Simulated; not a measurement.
**Step by step: formation energy of LiAlB4 (P6/mmm) from the elements**

This concerns the formation energy of LiAlB4 (P6/mmm) from the elements. Reaction: 4 B (R-3m) + Al (fcc) + Li (bcc) → LiAlB4 (P6/mmm). The sign is products less reactants. The value is per atom of the solid.

LiAlB4 (P6/mmm), 6 atoms in the cell; this is a structure built by hand that this text hasn't matched to a measured one. Conventional cell: a = b = 3.0015 Å, c = 6.6894 Å, α = β = 90.00°, γ = 120.00°.

The program with PAW potentials; structures come from PBE relaxations, nuclei static, no net charge. The program runs with its default PAW set. Other levels take these structures. The lattices are those relaxed with PBE, so at other levels the solids can be strained, which adds to the spread. The r2SCAN runs included a D4 dispersion term, which is taken off here; the RPBE runs had none.

Total energies of the cells in eV, at zero smearing width. They compare only within one column; the weights balance every element.

```csv
cell,atoms,weight,r2SCAN,RPBE
LiAlB4 (P6/mmm),6,+3,-1372.63740,-1374.59899
B (R-3m),12,−1,-1878.64446,-1884.05649
Al (fcc),1,−3,-540.40590,-540.44257
Li (bcc),1,−3,-205.13307,-205.43851
```

r2SCAN: 3 × (-1372.63740) − (-1878.64446) − 3 × (-540.40590) − 3 × (-205.13307) = -2.651 eV; dividing by 18 atoms gives -0.15 eV/atom.

RPBE: 3 × (-1374.59899) − (-1884.05649) − 3 × (-540.44257) − 3 × (-205.43851) = -2.097 eV; dividing by 18 atoms gives -0.12 eV/atom.

What follows from the r2SCAN value: A formula unit of LiAlB4 has 6 atoms, so it forms with -0.1473 × 6 = -0.884 eV, or -85.3 kJ/mol at 96.485 kJ/mol per eV.
